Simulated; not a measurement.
Band offsets of ZnSe less BeTe at a (001) junction, both in the zinc blende type on the lattice of GaAs, plain interfaces, from a 14/4 superlattice relaxed at PBE. One interface has Zn–Te bonds and the other Be–Se bonds, so each offset is a mean over two unlike junctions. r2SCAN ran on the same superlattice geometry; HSE06 ran only on the two strained bulk cells, on coarser meshes, and takes the line-up across the junction from PBE.

Methods: PBE (plane waves to 420 eV, PAW); r2SCAN (plane waves to 500 eV, PAW); HSE06 (plane waves to 420 eV, PAW). Geometries and values that name no level are of the first. Spin–orbit coupling is left out; with elements this heavy it can move edges by tenths of an eV. Its k-point mesh 6×6×1, Fermi–Dirac width 0.01 eV. HSE06 ran on meshes of its own (5×5×4); its edges and gaps are taken over the mesh and over extra points off it, mostly where PBE has its edges.

```tsv
level	valence offset (eV)	conduction offset (eV)	alignment
PBE	-0.55	-1.30	type II
r2SCAN	-0.64	-1.16	type II
HSE06 edges, PBE line-up	___	___	___
```

Q: What belongs in the gaps?

A: 
- HSE06 edges, PBE line-up, valence offset (eV): -0.74
- HSE06 edges, PBE line-up, conduction offset (eV): -1.05
- HSE06 edges, PBE line-up, alignment: type II

Against the last row, PBE's valence offset differs by +0.19 eV and its conduction offset by -0.25 eV (PBE less that row).
